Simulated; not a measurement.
This input is the reference run, OsSi (space group P2_13, No. 198), computed with PBEsol, without spin-orbit coupling:

Input:
```yaml
crystal:
  lattice:
    - [4.7428431261, 0, 0]
    - [0, 4.7428431261, 0]
    - [0, 0, 4.7428431261]
  atoms:
    - { symbol: Si, position: [0.1633450836, 0.3366549164, 0.6633450836] }
    - { symbol: Si, position: [0.3366549164, 0.6633450836, 0.1633450836] }
    - { symbol: Si, position: [0.6633450836, 0.1633450836, 0.3366549164] }
    - { symbol: Si, position: [0.8366549164, 0.8366549164, 0.8366549164] }
    - { symbol: Os, position: [0.8741036468, 0.6258963532, 0.3741036468] }
    - { symbol: Os, position: [0.6258963532, 0.3741036468, 0.8741036468] }
    - { symbol: Os, position: [0.3741036468, 0.8741036468, 0.6258963532] }
    - { symbol: Os, position: [0.1258963532, 0.1258963532, 0.1258963532] }
basis: { ecutwfc: 420, ecutrho_ratio: 4, xc_grid: 2, fft_grid_basis: typed }
kpoints: { mp_grid: { grid: [10, 10, 10] } }
hamiltonian:
  xc: pbesol
  dispersion: none
  pseudopotentials: { kind: paw }
scf: { occupations: { method: fermi_dirac, width: 0.0259 }, convergence: { dr2_threshold: 0.0000000008 } }
output: { forces: true, stress: true }
checkpoint: { write: state.ck, write_every: 1000 }
```

Problem. Write the input for this change: 0.213 holes added to each cell, a density of 2.0×10^21 cm⁻³, with a uniform compensating background and a 300 K Fermi–Dirac width. The cell stays fixed and the atoms are relaxed to forces of 0.005 eV/Å in at most 30 steps.

Solution. 
Input:
```yaml
crystal:
  lattice:
    - [4.7428431261, 0, 0]
    - [0, 4.7428431261, 0]
    - [0, 0, 4.7428431261]
  atoms:
    - { symbol: Si, position: [0.1633450836, 0.3366549164, 0.6633450836] }
    - { symbol: Si, position: [0.3366549164, 0.6633450836, 0.1633450836] }
    - { symbol: Si, position: [0.6633450836, 0.1633450836, 0.3366549164] }
    - { symbol: Si, position: [0.8366549164, 0.8366549164, 0.8366549164] }
    - { symbol: Os, position: [0.8741036468, 0.6258963532, 0.3741036468] }
    - { symbol: Os, position: [0.6258963532, 0.3741036468, 0.8741036468] }
    - { symbol: Os, position: [0.3741036468, 0.8741036468, 0.6258963532] }
    - { symbol: Os, position: [0.1258963532, 0.1258963532, 0.1258963532] }
basis: { ecutwfc: 420, ecutrho_ratio: 4, xc_grid: 2, fft_grid_basis: typed }
kpoints: { mp_grid: { grid: [10, 10, 10] } }
hamiltonian:
  xc: pbesol
  dispersion: none
  pseudopotentials: { kind: paw }
total_charge: 0.213376
scf: { occupations: { method: fermi_dirac, width: 0.0259 }, convergence: { dr2_threshold: 0.0000000008 } }
relax: { f_tol: 0.005, max_steps: 30 }
output: { forces: true, stress: true }
checkpoint: { write: state.ck, write_every: 1000 }
```
This is the input that was run.

Charged cell with a jellium background: band edges are those of the host's band count, energies are not comparable with the neutral cell, and many-body gap narrowing is missing. Stability against distortions was not tested.
